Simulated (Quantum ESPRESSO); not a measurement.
A self-consistent single point of a sheet of SnS2 (3 atoms in the cell) with Quantum ESPRESSO.

Level of theory: PBE, GBRV 1.5 ultrasoft (PBE) pseudopotentials (plane waves; Quantum ESPRESSO).

```
CELL_PARAMETERS angstrom
      3.61142     0.00000     0.00000
     -1.80571     3.12758     0.00000
      0.00000     0.00000    16.93630
ATOMIC_POSITIONS crystal
  Sn 0.00798 0.01307 0.50103
  S  0.33630 0.66484 0.58658
  S  0.65573 0.32210 0.41239
```

Reference input (self-consistent single point, DFT, PBE, plane waves, GBRV 1.5 ultrasoft (PBE) pseudopotentials): ecutwfc = 40 Ry; ecutrho = 200 Ry; occupations = smearing; smearing = fermi-dirac; degauss = 0.0099958 Ry; potentials = {Sn: sn_pbe_v1.4.uspp.F.UPF, S: s_pbe_v1.4.uspp.F.UPF}; K_POINTS = automatic 9 9 1 0 0 0; conv_thr = 1e-11 Ry; mixing_beta = 0.2. This run's input differs from it in these lines:

```diff
@@ -30,3 +30,3 @@
 K_POINTS automatic
-9 9 1  0 0 0
+6 6 1  0 0 0
 CELL_PARAMETERS angstrom
```

The program printed (abridged):

```
     Self-consistent Calculation

     iteration #  1     ecut=    40.00 Ry     beta= 0.20

     negative rho (up, down):  5.039E-05 0.000E+00

     total energy              =    -207.54184606 Ry
     estimated scf accuracy    <       0.52397481 Ry

     iteration #  2     ecut=    40.00 Ry     beta= 0.20

     negative rho (up, down):  3.277E-05 0.000E+00

     total energy              =    -207.48630310 Ry
     estimated scf accuracy    <       0.18528230 Ry

     iteration #  3     ecut=    40.00 Ry     beta= 0.20

     negative rho (up, down):  4.779E-05 0.000E+00

     total energy              =    -207.50548489 Ry
     estimated scf accuracy    <       0.02796914 Ry

   [... 13 blocks of this kind left out ...]

     iteration # 17     ecut=    40.00 Ry     beta= 0.20

     negative rho (up, down):  3.284E-05 0.000E+00

     total energy              =    -207.51150722 Ry
     estimated scf accuracy    <          1.9E-11 Ry

     iteration # 18     ecut=    40.00 Ry     beta= 0.20

     negative rho (up, down):  3.589E-05 0.000E+00
     End of self-consistent calculation

     the Fermi energy is    -1.1505 ev

!    total energy              =    -207.51150722 Ry
     estimated scf accuracy    <          5.8E-13 Ry
     smearing contrib. (-TS)   =      -0.00012798 Ry
     internal energy E=F+TS    =    -207.51137923 Ry

     convergence has been achieved in  18 iterations

     negative rho (up, down):  3.589E-05 0.000E+00

     Forces acting on atoms (cartesian axes, Ry/au):

     atom    1 type  1   force =    -0.00271670   -0.01632122   -0.01992988
     atom    2 type  2   force =    -0.00183509    0.00704655    0.02621714
     atom    3 type  2   force =     0.00455180    0.00927467   -0.00628725

     Total force =     0.039466     Total SCF correction =     0.000002

     negative rho (up, down):  3.589E-05 0.000E+00
          total   stress  (Ry/bohr**3)                   (kbar)     P=       15.86
   0.00012541   0.00000221  -0.00001387           18.45        0.33       -2.04
   0.00000221   0.00012968  -0.00000538            0.33       19.08       -0.79
  -0.00001387  -0.00000538   0.00006845           -2.04       -0.79       10.07

   JOB DONE.
```

The run converged in 18 iterations. Against the reference run the free energy rises by 2.2 meV/atom, the largest force hardly changes (0.705 to 0.700 eV/Å) and the gap on the mesh goes from 1.615 to 1.568 eV. The full log also holds: “c_bands:  2 eigenvalues not converged”.

The starting cell was generated: these elements placed on a structure prototype, without a prior relaxation; it need not be a known phase or ordering of this composition. Its atoms were displaced at random.

Cost on one core of a shared machine: roughly 70 s.
